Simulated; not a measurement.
**Ir: Ir vacancy, symmetric start**

Consider an 8-atom supercell of Ir in the fcc (Cu type) structure (space group Fm-3m, No. 225; a = 3.8450 Å) at its relaxed geometry.

Perturbation: a neutral Ir vacancy, symmetric start, atoms relaxed at fixed cell.

Computed with r2SCAN (PAW, spin-orbit coupling left out), earlier PAW set. k-mesh 8×8×8 (Γ-centred); smearing 0.05 eV (Fermi–Dirac).

| quantity | base | changed | shift |
|---|---|---|---|
| pressure | 0.3 GPa | -13.9 GPa | -14.14 GPa |
| energy gained by relaxation | – | 0.00 eV | – |
| largest displacement of a host atom from its site in the perfect cell | – | 0.00 Å | – |
| mean distance from the defect site to its nearest host atoms | 2.72 Å | 2.72 Å | 0.00 Å |

In so small a cell the defect repeats every few ångströms: this is an ordered compound, not a dilute defect. Every host atom sits on an inversion centre of this cell, so the forces vanish by symmetry: the zero displacement and relaxation energy say nothing about how atoms relax around an isolated vacancy. The symmetry was kept, so the structure may be a saddle. All final runs are without spin polarisation. The defect cell is not spin-polarised.
